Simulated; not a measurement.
Worked calculations on one periodic cell of amorphous silicon (Si₇₂): Si72, 72 atoms, volume 1481.2 Å³, made by a melt-quench on the CHGNet potential and relaxed with DFT. It is a model cell: composition and starting density were chosen by hand, and all elements were melted together. Computed with PBE, scalar-relativistic without spin-orbit coupling (plane waves to 420 eV, PAW). Sampling: a 2×2×2 Γ-centred mesh; Fermi-Dirac width 0.05 eV; no spin polarisation. Its volume was held where the quench left it, its shape was free, and it stands at a mean pressure of -0.3 GPa with stress components up to 0.4 GPa; the relaxation ran on one k-point at (1/4, 1/4, 1/4). Its density went from a set 2.27 to 2.27 g/cm³. The cell is small and was quenched far faster than a real film, so it is one sample of the glass.

Total energies at the same level (extrapolated to zero smearing): the glass cell -45756.087 eV at -0.3 GPa; silicon, relaxed, -1271.6196 eV for 2 atoms.

Q: How much energy would crystallisation to that phase release at 0 K?

A: Per atom: -45756.087/72 − (-1271.6196/2) = -635.5012 − (-635.8098) = +0.3086 eV. A formula unit has 1 atom, so this is 1 × 0.3086 = 0.309 eV, or 30 kJ/mol (1 eV = 96.485 kJ/mol). Read it as an upper bound for a slowly cooled glass; no measured value is set beside it.

The cell was scaled and its atoms relaxed again at each volume (one k-point at (1/4, 1/4, 1/4)): 1347.9 Å³, 6.14 GPa; 1481.2 Å³, -0.39 GPa; 1570.0 Å³, -3.50 GPa.

Q: Estimate the bulk modulus over this range from B = −dP/d ln V.

A: Between the ends: −(-3.50 − 6.14) / ln(1570.0/1347.9) = 63 GPa, a mean over the range at 0 K with the atoms relaxed.
